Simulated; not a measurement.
```xyz
18
Lattice="4.0750 0.0000 0.0000 -2.0375 3.5290 0.0000 0.0000 0.0000 30.9705" Properties=species:S:1:pos:R:3 pbc="T T T"
Be     0.0000     0.0000    -0.1618
Te     0.0000     0.0000     2.2821
Be     0.0000     2.3527     3.0785
Te     0.0000     2.3527     5.5263
Be     2.0375     1.1763     6.3259
Te     2.0375     1.1763     8.7741
Be     0.0000     0.0000     9.5646
Te     0.0000     0.0000    12.0033
Mg     0.0000     2.3527    13.3084
Se     0.0000     2.3527    15.8872
Mg     2.0375     1.1763    16.8701
Se     2.0375     1.1763    19.4510
Mg     0.0000     0.0000    20.4355
Se     0.0000     0.0000    23.0162
Mg     0.0000     2.3527    24.0006
Se     0.0000     2.3527    26.5815
Mg     2.0375     1.1763    27.5685
Se     2.0375     1.1763    30.1705
```

Values marked by level come from PBE (plane waves to 420 eV, PAW); HSE06 (plane waves to 420 eV, PAW). Geometries and values that name no level are of the first. Spin–orbit coupling is left out; with elements this heavy it can move edges by tenths of an eV. Its k-point mesh 9×9×1, Fermi–Dirac width 0.01 eV. HSE06 ran on meshes of its own (6×6×2); its edges and gaps are taken over the mesh and over extra points off it, mostly where PBE has its edges.

Problem. This cell holds two materials in layers. Name them, and give its gap and band alignment.

Solution. A (111) superlattice of 4 double layers of BeTe and 5 of MgSe (both in the zinc blende type), in-plane lattice that of Ge; the cell holds Be4Te4Mg5Se5 (MgSe held in this type, which need not be the stable form). Offsets are the edge of MgSe less that of BeTe.
| Quantity | Value |
|---|---|
| strain of bulk BeTe held on this lattice, in plane and along the normal | +1.75 %, then -0.66 % |
| strain of bulk MgSe held on this lattice, in plane and along the normal | -3.87 %, then +2.98 % |
| PBE gap of the superlattice over the mesh and listed points off it | 1.18 eV |
| slope of the mean potential energy in BeTe | +1.6 MV/cm × e |
| slope of the mean potential energy in MgSe | +0.7 MV/cm × e |
| valence offset, MgSe less BeTe (PBE) | -1.30 eV |
| valence offset, MgSe less BeTe (HSE06 edges on the PBE line-up) | -1.49 eV |
| conduction offset, MgSe less BeTe (HSE06 edges on the PBE line-up) | -0.66 eV |
| alignment (HSE06 edges on the PBE line-up) | type II (staggered) |
